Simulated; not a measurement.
White tin (β-Sn) was calculated with PBE (PAW).

Settings: plane-wave cutoff 520 eV, 24×24×24 k mesh, Fermi–Dirac smearing of 0.093 eV, scalar-relativistic PAW data made under PBE.

Computed at the level's own relaxed cell.

Hill averages of the elastic tensor: K = 47.4 GPa, G = 9.6 GPa. The Voigt and Reuss bounds on G lie far apart (17.2 and 2.1 GPa), since C11 (56.6 GPa) barely exceeds C12 (55.7 GPa) at this level. Volume 28.407 Å³/atom, mean atomic mass 118.710 u.

Question: Work out the density, the sound velocities of a polycrystal and the elastic Debye temperature at this level.

Answer: ρ = 1.66054 × 118.710/28.407 = 6.939 g/cm³. v_l = √[(K + 4G/3)/ρ] = 2.945 km/s and v_t = √(G/ρ) = 1.176 km/s. The mean follows from 3/v_m³ = 1/v_l³ + 2/v_t³: v_m = 1.332 km/s. Θ_D = (ħ/k_B) v_m (6π²/V)^(1/3) = 76.38 K Å s/km × 1.332 × 1.2774 Å⁻¹ = 130 K, counting all atoms of the cell. With bounds on G so far apart, v_t and Θ_D are only rough estimates for a polycrystal.
